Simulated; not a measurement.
**NaI under a change: tensor shear ε_yz = +1.14 %**

The parent structure is NaI in the rock salt structure (space group Fm-3m, No. 225; a = 6.529 Å). Axes: x, y, z lie along the cube axes.

The change: a pure shear with ε_yz = ε_zy = 0.0114; the atoms relax in the strained cell.

Computed with plane-wave PAW DFT at the PBE level (unnamed code 420 eV), no spin-orbit coupling. Γ-centred 9×9×9 mesh, Fermi–Dirac width 0.05 eV.

| quantity | base | changed | shift |
|---|---|---|---|
| volume per atom | 34.79 Å³ | 34.79 Å³ | 0.00 Å³ |
| space group | Fm-3m (No. 225) | Immm (No. 71) | – |
| shortest interatomic distance | 3.265 Å | 3.265 Å | 0.000 Å |
| energy relative to the base (free energy F) | 0 meV/atom | +0.4 meV/atom | +0.4 meV/atom |
| pressure (mean of the normal stresses, compression positive) | 0.00 GPa | 0.00 GPa | 0.00 GPa |
| band gap | 3.58 eV | 3.53 eV | -0.05 eV |
| gap character | direct at Γ | direct at Γ | – |
| electron mass | 0.27 mₑ (at Γ) | 0.27 mₑ (at Γ) | – |
| valence-band top at Γ (three highest levels, from the VBM) | 0.00, 0.00, 0.00 eV | 0.00, -0.05, -0.10 eV | – |
| valley order (the lowest conduction-band minima on the path, energy above the VBM, named in the base's zone) | Γ 3.58 eV; X along ⟨100⟩ 4.48 eV | Γ 3.53 eV; X along [100] 4.42 eV; X along [010] 4.43 eV; L along [11-1] 5.01 eV | – |
| stress (xx, yy, zz, yz, xz, xy; compression positive) | – | (0.00, 0.00, 0.00, -0.16, 0.00, 0.00) GPa | – |

Final structure:

```
NaI
1.0
    0.00000     3.30173     3.30173
    3.26452     0.03722     3.26452
    3.26452     3.26452     0.03722
I Na
1 1
Cartesian
  0.00000   0.00000   0.00000
  3.26452   3.30173   3.30173
```

Spin-orbit coupling, missing from the scalar runs, can matter with I. Effective masses come from finite differences of ±0.01 Å⁻¹. No phonon test of stability was made. k-point labels follow each cell's own Brillouin zone.
